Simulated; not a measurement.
System: cubic perovskite CsCdCl3. Method: PBEsol (PAW).

Run with plane-wave cutoff 520 eV, 8×8×8 k mesh, Fermi–Dirac smearing 0.01 eV, scalar-relativistic PAW data made under PBE.

Computed points:

```csv
V (Å³/atom),E − E_lowest (meV/atom),P (GPa)
26.480,12.70,2.562
27.043,5.41,1.603
27.607,1.30,0.753
28.170,0.00,-0.001
28.734,1.20,-0.670
29.297,4.62,-1.263
29.860,10.01,-1.788
```

Q: Estimate the bulk modulus from the pressures at 27.607 and 28.734 Å³/atom, and compare it with a fit to all energies.

A: B = −V dP/dV. Between V = 27.607 and 28.734 Å³/atom, dP/dV = (-0.670 − (0.753))/(28.734 − 27.607) = -1.26 GPa per Å³/atom; at the midpoint 28.171 Å³/atom this gives B ≈ 35.6 GPa. The third-order Birch–Murnaghan fit gives V0 = 28.169 Å³/atom, B0 = 35.5 GPa, B′ = 5.0, which lies within 1 % of that estimate.

The cubic cell is a model structure: at ambient conditions CsCdCl3 is a hexagonal perovskite, with some of its octahedra sharing faces.

Note: the relaxation could not lower the start's symmetry, so the cell can be a saddle point above a distorted one.

Spin–orbit coupling is not included.

Static lattice: no zero-point or thermal effects.

It cost about 2.0 core-minutes (a rough figure) of CPU time.
